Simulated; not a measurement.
Start of a relaxation of InSe on WSe2 (WSe2 trigonal-prismatic (1H); layers strained to one cell):

```yaml
crystal:
  lattice:
    - [11.84596, 0.00000, 0.00000]
    - [-5.92298, 10.25890, 0.00000]
    - [0.00000, 0.00000, 29.94000]
  atoms:
    - { symbol: Se, position: [0.17949, 0.05128, 0.30060] }
    - { symbol: Se, position: [0.25641, 0.35897, 0.30060] }
    - { symbol: Se, position: [0.33333, 0.66667, 0.30060] }
    - { symbol: Se, position: [0.41026, 0.97436, 0.30060] }
    - { symbol: Se, position: [0.48718, 0.28205, 0.30060] }
    - { symbol: Se, position: [0.56410, 0.58974, 0.30060] }
    - { symbol: Se, position: [0.64103, 0.89744, 0.30060] }
    - { symbol: Se, position: [0.71795, 0.20513, 0.30060] }
    - { symbol: Se, position: [0.79487, 0.51282, 0.30060] }
    - { symbol: Se, position: [0.87179, 0.82051, 0.30060] }
    - { symbol: Se, position: [0.94872, 0.12820, 0.30060] }
    - { symbol: Se, position: [0.02564, 0.43590, 0.30060] }
    - { symbol: Se, position: [0.10256, 0.74359, 0.30060] }
    - { symbol: W, position: [0.12820, 0.17949, 0.35671] }
    - { symbol: W, position: [0.20513, 0.48718, 0.35671] }
    - { symbol: W, position: [0.28205, 0.79487, 0.35671] }
    - { symbol: W, position: [0.35897, 0.10256, 0.35671] }
    - { symbol: W, position: [0.43590, 0.41026, 0.35671] }
    - { symbol: W, position: [0.51282, 0.71795, 0.35671] }
    - { symbol: W, position: [0.58974, 0.02564, 0.35671] }
    - { symbol: W, position: [0.66667, 0.33333, 0.35671] }
    - { symbol: W, position: [0.74359, 0.64103, 0.35671] }
    - { symbol: W, position: [0.82051, 0.94872, 0.35671] }
    - { symbol: W, position: [0.89744, 0.25641, 0.35671] }
    - { symbol: W, position: [0.97436, 0.56410, 0.35671] }
    - { symbol: W, position: [0.05128, 0.87179, 0.35671] }
    - { symbol: Se, position: [0.17949, 0.05128, 0.41283] }
    - { symbol: Se, position: [0.25641, 0.35897, 0.41283] }
    - { symbol: Se, position: [0.33333, 0.66667, 0.41283] }
    - { symbol: Se, position: [0.41026, 0.97436, 0.41283] }
    - { symbol: Se, position: [0.48718, 0.28205, 0.41283] }
    - { symbol: Se, position: [0.56410, 0.58974, 0.41283] }
    - { symbol: Se, position: [0.64103, 0.89744, 0.41283] }
    - { symbol: Se, position: [0.71795, 0.20513, 0.41283] }
    - { symbol: Se, position: [0.79487, 0.51282, 0.41283] }
    - { symbol: Se, position: [0.87179, 0.82051, 0.41283] }
    - { symbol: Se, position: [0.94872, 0.12820, 0.41283] }
    - { symbol: Se, position: [0.02564, 0.43590, 0.41283] }
    - { symbol: Se, position: [0.10256, 0.74359, 0.41283] }
    - { symbol: Se, position: [0.77778, 0.88889, 0.51971] }
    - { symbol: Se, position: [0.77778, 0.22222, 0.51971] }
    - { symbol: Se, position: [0.77778, 0.55556, 0.51971] }
    - { symbol: Se, position: [0.11111, 0.88889, 0.51971] }
    - { symbol: Se, position: [0.11111, 0.22222, 0.51971] }
    - { symbol: Se, position: [0.11111, 0.55556, 0.51971] }
    - { symbol: Se, position: [0.44444, 0.88889, 0.51971] }
    - { symbol: Se, position: [0.44444, 0.22222, 0.51971] }
    - { symbol: Se, position: [0.44444, 0.55556, 0.51971] }
    - { symbol: In, position: [0.88889, 0.77778, 0.56246] }
    - { symbol: In, position: [0.88889, 0.11111, 0.56246] }
    - { symbol: In, position: [0.88889, 0.44444, 0.56246] }
    - { symbol: In, position: [0.22222, 0.77778, 0.56246] }
    - { symbol: In, position: [0.22222, 0.11111, 0.56246] }
    - { symbol: In, position: [0.22222, 0.44444, 0.56246] }
    - { symbol: In, position: [0.55556, 0.77778, 0.56246] }
    - { symbol: In, position: [0.55556, 0.11111, 0.56246] }
    - { symbol: In, position: [0.55556, 0.44444, 0.56246] }
    - { symbol: In, position: [0.88889, 0.77778, 0.65665] }
    - { symbol: In, position: [0.88889, 0.11111, 0.65665] }
    - { symbol: In, position: [0.88889, 0.44444, 0.65665] }
    - { symbol: In, position: [0.22222, 0.77778, 0.65665] }
    - { symbol: In, position: [0.22222, 0.11111, 0.65665] }
    - { symbol: In, position: [0.22222, 0.44444, 0.65665] }
    - { symbol: In, position: [0.55556, 0.77778, 0.65665] }
    - { symbol: In, position: [0.55556, 0.11111, 0.65665] }
    - { symbol: In, position: [0.55556, 0.44444, 0.65665] }
    - { symbol: Se, position: [0.77778, 0.88889, 0.69940] }
    - { symbol: Se, position: [0.77778, 0.22222, 0.69940] }
    - { symbol: Se, position: [0.77778, 0.55556, 0.69940] }
    - { symbol: Se, position: [0.11111, 0.88889, 0.69940] }
    - { symbol: Se, position: [0.11111, 0.22222, 0.69940] }
    - { symbol: Se, position: [0.11111, 0.55556, 0.69940] }
    - { symbol: Se, position: [0.44444, 0.88889, 0.69940] }
    - { symbol: Se, position: [0.44444, 0.22222, 0.69940] }
    - { symbol: Se, position: [0.44444, 0.55556, 0.69940] }
```

These are PBE+D3(BJ) (plane waves to 420 eV, PAW) values and carry that method's errors. Spin–orbit coupling is left out. Its k-point mesh 3×3×1, Fermi–Dirac width 0.01 eV. A dipole correction is on.

Held fixed: the whole cell; free forces relaxed under 0.02 eV/Å.

Q: What does it relax into, and how much energy is released?

A: The energy falls by 0.310 eV, and the end has space group P3, which the start had and the run cannot lower; the largest move of an atom within the cell is 0.128 Å (Se71).

```yaml
crystal:
  lattice:
    - [11.84596, 0.00000, 0.00000]
    - [-5.92298, 10.25890, 0.00000]
    - [0.00000, 0.00000, 29.94000]
  atoms:
    - { symbol: Se, position: [0.17874, 0.05144, 0.29837] }
    - { symbol: Se, position: [0.25572, 0.35897, 0.29834] }
    - { symbol: Se, position: [0.33333, 0.66667, 0.29855] }
    - { symbol: Se, position: [0.40939, 0.97384, 0.29808] }
    - { symbol: Se, position: [0.48631, 0.28228, 0.29750] }
    - { symbol: Se, position: [0.56445, 0.59061, 0.29808] }
    - { symbol: Se, position: [0.64103, 0.89675, 0.29834] }
    - { symbol: Se, position: [0.71772, 0.20403, 0.29750] }
    - { symbol: Se, position: [0.79597, 0.51369, 0.29750] }
    - { symbol: Se, position: [0.87270, 0.82126, 0.29837] }
    - { symbol: Se, position: [0.94856, 0.12730, 0.29837] }
    - { symbol: Se, position: [0.02616, 0.43555, 0.29808] }
    - { symbol: Se, position: [0.10325, 0.74428, 0.29834] }
    - { symbol: W, position: [0.12798, 0.17972, 0.35482] }
    - { symbol: W, position: [0.20505, 0.48715, 0.35477] }
    - { symbol: W, position: [0.28210, 0.79495, 0.35477] }
    - { symbol: W, position: [0.35889, 0.10320, 0.35415] }
    - { symbol: W, position: [0.43615, 0.41092, 0.35413] }
    - { symbol: W, position: [0.51285, 0.71790, 0.35477] }
    - { symbol: W, position: [0.58908, 0.02523, 0.35413] }
    - { symbol: W, position: [0.66667, 0.33333, 0.35327] }
    - { symbol: W, position: [0.74431, 0.64111, 0.35415] }
    - { symbol: W, position: [0.82028, 0.94826, 0.35482] }
    - { symbol: W, position: [0.89680, 0.25569, 0.35415] }
    - { symbol: W, position: [0.97477, 0.56385, 0.35413] }
    - { symbol: W, position: [0.05174, 0.87202, 0.35482] }
    - { symbol: Se, position: [0.18030, 0.05227, 0.41098] }
    - { symbol: Se, position: [0.25733, 0.35955, 0.41091] }
    - { symbol: Se, position: [0.33333, 0.66667, 0.41119] }
    - { symbol: Se, position: [0.41020, 0.97572, 0.41051] }
    - { symbol: Se, position: [0.48857, 0.28337, 0.40973] }
    - { symbol: Se, position: [0.56551, 0.58980, 0.41051] }
    - { symbol: Se, position: [0.64045, 0.89777, 0.41091] }
    - { symbol: Se, position: [0.71663, 0.20520, 0.40973] }
    - { symbol: Se, position: [0.79480, 0.51143, 0.40973] }
    - { symbol: Se, position: [0.87197, 0.81970, 0.41098] }
    - { symbol: Se, position: [0.94773, 0.12803, 0.41098] }
    - { symbol: Se, position: [0.02428, 0.43449, 0.41051] }
    - { symbol: Se, position: [0.10223, 0.74267, 0.41091] }
    - { symbol: Se, position: [0.77845, 0.88965, 0.52040] }
    - { symbol: Se, position: [0.78035, 0.22369, 0.52183] }
    - { symbol: Se, position: [0.77631, 0.55666, 0.52183] }
    - { symbol: Se, position: [0.11035, 0.88880, 0.52040] }
    - { symbol: Se, position: [0.11120, 0.22155, 0.52040] }
    - { symbol: Se, position: [0.11152, 0.55738, 0.52041] }
    - { symbol: Se, position: [0.44586, 0.88848, 0.52041] }
    - { symbol: Se, position: [0.44334, 0.21965, 0.52183] }
    - { symbol: Se, position: [0.44262, 0.55414, 0.52041] }
    - { symbol: In, position: [0.88927, 0.77959, 0.56582] }
    - { symbol: In, position: [0.89031, 0.11073, 0.56582] }
    - { symbol: In, position: [0.89017, 0.44684, 0.56570] }
    - { symbol: In, position: [0.22321, 0.77926, 0.56504] }
    - { symbol: In, position: [0.22041, 0.10969, 0.56582] }
    - { symbol: In, position: [0.22074, 0.44395, 0.56504] }
    - { symbol: In, position: [0.55605, 0.77679, 0.56504] }
    - { symbol: In, position: [0.55667, 0.10983, 0.56570] }
    - { symbol: In, position: [0.55316, 0.44333, 0.56570] }
    - { symbol: In, position: [0.88914, 0.77867, 0.65896] }
    - { symbol: In, position: [0.88952, 0.11086, 0.65896] }
    - { symbol: In, position: [0.88944, 0.44563, 0.65876] }
    - { symbol: In, position: [0.22276, 0.77866, 0.65832] }
    - { symbol: In, position: [0.22133, 0.11048, 0.65896] }
    - { symbol: In, position: [0.22134, 0.44410, 0.65832] }
    - { symbol: In, position: [0.55590, 0.77724, 0.65832] }
    - { symbol: In, position: [0.55619, 0.11056, 0.65876] }
    - { symbol: In, position: [0.55437, 0.44381, 0.65876] }
    - { symbol: Se, position: [0.77713, 0.88873, 0.70366] }
    - { symbol: Se, position: [0.77867, 0.22299, 0.70322] }
    - { symbol: Se, position: [0.77701, 0.55568, 0.70322] }
    - { symbol: Se, position: [0.11127, 0.88840, 0.70366] }
    - { symbol: Se, position: [0.11160, 0.22287, 0.70366] }
    - { symbol: Se, position: [0.11189, 0.55660, 0.70317] }
    - { symbol: Se, position: [0.44472, 0.88811, 0.70317] }
    - { symbol: Se, position: [0.44432, 0.22133, 0.70322] }
    - { symbol: Se, position: [0.44340, 0.55528, 0.70317] }
```
